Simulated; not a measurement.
Consider Al vacancy in TiAl (P4/mmm), neutral cell. Method: PBE, PAW (plane waves to 420 eV).

Settings: 36 host sites, the relaxed PBE lattice, a 2×2×2 k-point mesh shifted by half a step, smearing 0.10 eV, spin-restricted, no image-charge correction. Static, classical nuclei. Forms of the defect that were not tried may lie lower.

Barriers: single points on a 4×4×4 k-point mesh shifted by half a step at the bands' geometries (they differ from the bands' own by up to 0.16 eV, and are uncertain by about as much).

A. a nearby Al atom hops onto the vacant site; the atom moves 2.87 Å along (0.00, -1.02, 0.00) of the unit cell; the moving atom starts with neighbours Al at 2.78, 2 Al at 2.82; 8 Ti at 2.87 Å and ends with Al at 2.78, 2 Al at 2.82; 8 Ti at 2.87 Å; saddle order not checked, on a symmetry element.
B. Ti moves across to the other sublattice, leaving an antisite beside a new vacancy; the atom moves 2.75 Å along (-0.48, -0.48, -0.49) of the unit cell; from a vacant Al site with 12 nearest neighbours to a vacant Ti site with 12 nearest neighbours, Ti on the Al site 2.85 Å away; the moving atom starts with neighbours 4 Al at 2.84, Al at 2.85, 2 Al at 2.87; 2 Ti at 2.82, 2 Ti at 2.84 Å and ends with 2 Al at 2.82, 2 Al at 2.88; 4 Ti at 2.82, Ti at 2.87, 2 Ti at 2.89 Å; saddle order not checked, on a symmetry element.

A band can be held on a symmetry element, so unchecked saddle points there may be too high.

Task: Rank these by forward barrier (lowest first), as PBE, PAW gives it.

Result: B (0.85 eV), A (1.14 eV)
